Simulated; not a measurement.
Pressure series in MgO

Consider MgO in the rock salt structure (space group Fm-3m, No. 225; a = 4.254 Å).

Cell and atoms are relaxed at each pressure.

Calculations: PBE, no SOC.

Notes on the quantities. hole mass: degenerate bands, along [100].

```json
[
 {"variant": "base", "hole mass": "0.38, 2.2, 2.2 mₑ (at Γ)", "lattice parameter a": "4.254 Å", "band gap": "4.46 eV"},
 {"variant": "pressure −2 GPa", "lattice parameter a": "4.273 Å", "band gap": "4.33 eV"},
 {"variant": "pressure −1 GPa", "hole mass": "0.38, 2.2, 2.2 mₑ (at Γ)", "lattice parameter a": "4.263 Å", "band gap": "4.40 eV"},
 {"variant": "pressure 0.3 GPa", "hole mass": "0.38, 2.2, 2.2 mₑ (at Γ)", "lattice parameter a": "4.251 Å", "band gap": "4.48 eV"},
 {"variant": "pressure 0.7 GPa", "hole mass": "0.38, 2.1, 2.1 mₑ (at Γ)", "lattice parameter a": "4.247 Å", "band gap": "4.50 eV"},
 {"variant": "pressure 1.5 GPa", "hole mass": "0.39, 2.1, 2.1 mₑ (at Γ)", "lattice parameter a": "4.240 Å", "band gap": "4.55 eV"},
 {"variant": "pressure 3 GPa", "hole mass": "0.39, 2.1, 2.1 mₑ (at Γ)", "lattice parameter a": "4.226 Å", "band gap": "4.64 eV"},
 {"variant": "pressure 5 GPa", "hole mass": "0.39, 2.1, 2.1 mₑ (at Γ)", "lattice parameter a": "4.209 Å", "band gap": "4.76 eV"},
 {"variant": "pressure 7.5 GPa", "hole mass": "0.40, 2.1, 2.1 mₑ (at Γ)", "lattice parameter a": "4.189 Å", "band gap": "4.90 eV"},
 {"variant": "pressure 10 GPa", "hole mass": "0.40, 2.1, 2.1 mₑ (at Γ)", "lattice parameter a": "4.170 Å", "band gap": "5.04 eV"}
]
```

Load acts through the strain it causes; cell and atoms are relaxed under it. Masses are band curvatures over ±0.01 Å⁻¹ around the edge. No phonon test of stability was made. No other phases were tried under pressure. The base started in P3_121 and relaxed to Fm-3m at this level.
